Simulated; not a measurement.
Start of a relaxation of (Si)7/(AlP)7 zinc blende (110) superlattice on Si -1.0%:

```
CELL_PARAMETERS angstrom
      3.83035     0.00000     0.00000
      0.00000     5.41268     0.00000
      0.00000     0.00000    27.44122
ATOMIC_POSITIONS crystal
  Si 0.00000 0.00000 0.00000
  Si 0.50000 0.25000 0.00000
  Si 0.50000 0.50000 0.07099
  Si 0.00000 0.75000 0.07099
  Si 0.00000 0.00000 0.14198
  Si 0.50000 0.25000 0.14198
  Si 0.50000 0.50000 0.21297
  Si 0.00000 0.75000 0.21297
  Si 0.00000 0.00000 0.28396
  Si 0.50000 0.25000 0.28396
  Si 0.50000 0.50000 0.35495
  Si 0.00000 0.75000 0.35495
  Si 0.00000 0.00000 0.42594
  Si 0.50000 0.25000 0.42594
  Al 0.50000 0.50000 0.49737
  P  0.00000 0.75000 0.49737
  Al 0.00000 0.00000 0.56924
  P  0.50000 0.25000 0.56924
  Al 0.50000 0.50000 0.64110
  P  0.00000 0.75000 0.64110
  Al 0.00000 0.00000 0.71297
  P  0.50000 0.25000 0.71297
  Al 0.50000 0.50000 0.78484
  P  0.00000 0.75000 0.78484
  Al 0.00000 0.00000 0.85670
  P  0.50000 0.25000 0.85670
  Al 0.50000 0.50000 0.92857
  P  0.00000 0.75000 0.92857
```

The numbers are results of PBE (plane waves to 420 eV, PAW), not measurements. No spin–orbit coupling. Its k-point mesh 6×5×1, Fermi–Dirac width 0.01 eV.

Held fixed: cell quantities a, b, angles; free forces relaxed under 0.02 eV/Å.

What does it relax into, and how much energy is released?

The energy falls by 0.203 eV, and the end has space group Pmm2, which the start had and the run cannot lower.

```
CELL_PARAMETERS angstrom
      3.83035     0.00000     0.00000
      0.00000     5.41268     0.00000
      0.00000     0.00000    27.41972
ATOMIC_POSITIONS crystal
  Si 0.00000 0.98647 0.00091
  Si 0.50000 0.23649 0.00034
  Si 0.50000 0.47525 0.07180
  Si 0.00000 0.72679 0.07058
  Si 0.00000 0.97655 0.14174
  Si 0.50000 0.22850 0.14239
  Si 0.50000 0.47615 0.21297
  Si 0.00000 0.72810 0.21297
  Si 0.00000 0.97655 0.28420
  Si 0.50000 0.22850 0.28355
  Si 0.50000 0.47525 0.35415
  Si 0.00000 0.72679 0.35537
  Si 0.00000 0.98647 0.42503
  Si 0.50000 0.23649 0.42560
  Al 0.50000 0.50922 0.49679
  P  0.00000 0.76870 0.49707
  Al 0.00000 0.02174 0.56882
  P  0.50000 0.27522 0.56999
  Al 0.50000 0.52063 0.64146
  P  0.00000 0.77491 0.64081
  Al 0.00000 0.02031 0.71297
  P  0.50000 0.27451 0.71297
  Al 0.50000 0.52063 0.78448
  P  0.00000 0.77491 0.78513
  Al 0.00000 0.02174 0.85712
  P  0.50000 0.27522 0.85595
  Al 0.50000 0.50922 0.92916
  P  0.00000 0.76870 0.92887
```
